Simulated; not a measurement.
Start of a relaxation of Ni2Si (1 0 0) on Si0.75Ge0.25, ordered (1 1 1) (film strained to the substrate, faces as cut), prepared with a machine-learned potential:

```yaml
crystal:
  lattice:
    - [3.91212, 0.00000, 0.00065]
    - [-3.91212, 6.77616, 0.06587]
    - [1.31197, -1.94236, 26.16196]
  atoms:
    - { symbol: Ge, position: [0.53828, 0.87078, 0.00884] }
    - { symbol: Ge, position: [0.07374, 0.29021, 0.12615] }
    - { symbol: Ge, position: [0.36415, 0.64870, 0.25112] }
    - { symbol: Ge, position: [0.68354, 0.00500, 0.37069] }
    - { symbol: Ge, position: [0.00898, 0.35780, 0.49768] }
    - { symbol: Si, position: [0.97730, 0.50985, 0.01233] }
    - { symbol: Si, position: [0.70501, 0.94341, 0.09938] }
    - { symbol: Si, position: [0.76201, 0.46225, 0.09838] }
    - { symbol: Si, position: [0.04891, 0.79417, 0.13051] }
    - { symbol: Si, position: [0.04126, 0.30613, 0.21949] }
    - { symbol: Si, position: [0.04128, 0.81551, 0.22061] }
    - { symbol: Si, position: [0.37568, 0.15251, 0.24996] }
    - { symbol: Si, position: [0.34432, 0.65778, 0.34369] }
    - { symbol: Si, position: [0.36169, 0.17240, 0.34077] }
    - { symbol: Si, position: [0.68284, 0.50494, 0.37470] }
    - { symbol: Si, position: [0.67267, 0.01601, 0.46228] }
    - { symbol: Si, position: [0.68524, 0.52590, 0.46646] }
    - { symbol: Si, position: [0.01240, 0.86548, 0.49303] }
    - { symbol: Si, position: [0.10374, 0.29319, 0.58187] }
    - { symbol: Si, position: [0.09205, 0.97324, 0.58065] }
    - { symbol: Si, position: [0.29868, 0.64465, 0.61965] }
    - { symbol: Si, position: [0.55222, 0.48433, 0.69474] }
    - { symbol: Si, position: [0.35580, 0.22750, 0.79259] }
    - { symbol: Si, position: [0.56631, 0.01072, 0.70724] }
    - { symbol: Ni, position: [0.91184, 0.35437, 0.65774] }
    - { symbol: Ni, position: [0.89888, 0.77442, 0.65091] }
    - { symbol: Ni, position: [0.96977, 0.90735, 0.74948] }
    - { symbol: Ni, position: [0.97845, 0.32139, 0.74840] }
    - { symbol: Ni, position: [0.60232, 0.00126, 0.61937] }
    - { symbol: Ni, position: [0.21065, 0.14445, 0.67579] }
    - { symbol: Ni, position: [0.68601, 0.55282, 0.78055] }
    - { symbol: Ni, position: [0.24979, 0.67548, 0.71348] }
    - { symbol: Si, position: [0.35743, 0.72765, 0.79968] }
    - { symbol: Si, position: [0.60793, 0.54222, 0.88720] }
    - { symbol: Si, position: [0.20766, 0.23839, 0.97257] }
    - { symbol: Si, position: [0.58291, 0.02411, 0.89784] }
    - { symbol: Ni, position: [0.01461, 0.43052, 0.84171] }
    - { symbol: Ni, position: [0.95410, 0.83776, 0.84695] }
    - { symbol: Ni, position: [0.99141, 0.92831, 0.94245] }
    - { symbol: Ni, position: [0.83897, 0.34471, 0.93516] }
    - { symbol: Ni, position: [0.66897, 0.05973, 0.81310] }
    - { symbol: Ni, position: [0.25218, 0.20227, 0.87776] }
    - { symbol: Ni, position: [0.57871, 0.58408, 0.97452] }
    - { symbol: Ni, position: [0.26065, 0.70502, 0.91420] }
```

Level of theory: PBE (plane waves to 420 eV, PAW). Spin–orbit coupling is left out; the runs are not spin-polarised. Its k-point mesh 8×4×1, Fermi–Dirac width 0.05 eV.

Held fixed: cell quantities a, b, gamma; free forces relaxed under 0.04 eV/Å.

### Question
What does it relax into, and how much energy is released?

### Answer
The energy falls by 1.023 eV, and the end has space group P1.

```yaml
crystal:
  lattice:
    - [3.91209, 0.00015, -0.01558]
    - [-3.91211, 6.77612, 0.07021]
    - [1.20330, -1.99043, 26.37498]
  atoms:
    - { symbol: Ge, position: [0.46062, 0.86654, 0.00426] }
    - { symbol: Ge, position: [0.04300, 0.25918, 0.12560] }
    - { symbol: Ge, position: [0.33570, 0.62349, 0.24749] }
    - { symbol: Ge, position: [0.68414, 0.98884, 0.36653] }
    - { symbol: Ge, position: [0.00435, 0.34791, 0.48793] }
    - { symbol: Si, position: [0.01034, 0.48871, 0.01479] }
    - { symbol: Si, position: [0.63454, 0.91637, 0.09531] }
    - { symbol: Si, position: [0.73215, 0.43120, 0.09707] }
    - { symbol: Si, position: [0.98505, 0.76607, 0.12760] }
    - { symbol: Si, position: [0.02518, 0.27910, 0.21751] }
    - { symbol: Si, position: [0.00745, 0.79035, 0.21766] }
    - { symbol: Si, position: [0.36190, 0.12774, 0.24796] }
    - { symbol: Si, position: [0.33705, 0.64309, 0.33921] }
    - { symbol: Si, position: [0.36046, 0.15629, 0.33788] }
    - { symbol: Si, position: [0.67934, 0.49299, 0.37070] }
    - { symbol: Si, position: [0.67277, 0.00441, 0.45709] }
    - { symbol: Si, position: [0.68666, 0.52331, 0.46189] }
    - { symbol: Si, position: [0.02263, 0.86424, 0.49137] }
    - { symbol: Si, position: [0.90673, 0.27065, 0.57451] }
    - { symbol: Si, position: [0.14597, 0.01244, 0.57671] }
    - { symbol: Si, position: [0.28419, 0.66810, 0.62563] }
    - { symbol: Si, position: [0.63469, 0.51341, 0.69437] }
    - { symbol: Si, position: [0.32446, 0.23336, 0.79041] }
    - { symbol: Si, position: [0.63240, 0.01574, 0.71018] }
    - { symbol: Ni, position: [0.00433, 0.37243, 0.65592] }
    - { symbol: Ni, position: [0.92810, 0.81904, 0.65612] }
    - { symbol: Ni, position: [0.01342, 0.90865, 0.75619] }
    - { symbol: Ni, position: [0.94280, 0.33757, 0.74782] }
    - { symbol: Ni, position: [0.62733, 0.00694, 0.62172] }
    - { symbol: Ni, position: [0.29949, 0.17780, 0.69314] }
    - { symbol: Ni, position: [0.65921, 0.56162, 0.78360] }
    - { symbol: Ni, position: [0.29893, 0.68312, 0.71742] }
    - { symbol: Si, position: [0.32647, 0.73420, 0.80512] }
    - { symbol: Si, position: [0.60919, 0.54043, 0.89126] }
    - { symbol: Si, position: [0.24189, 0.26468, 0.97457] }
    - { symbol: Si, position: [0.59083, 0.02944, 0.89610] }
    - { symbol: Ni, position: [0.01432, 0.43578, 0.84224] }
    - { symbol: Ni, position: [0.92001, 0.83739, 0.85344] }
    - { symbol: Ni, position: [0.05034, 0.95307, 0.95022] }
    - { symbol: Ni, position: [0.83677, 0.35011, 0.93386] }
    - { symbol: Ni, position: [0.65373, 0.06915, 0.81082] }
    - { symbol: Ni, position: [0.24557, 0.20232, 0.87775] }
    - { symbol: Ni, position: [0.65008, 0.60937, 0.97986] }
    - { symbol: Ni, position: [0.28679, 0.71214, 0.91485] }
```
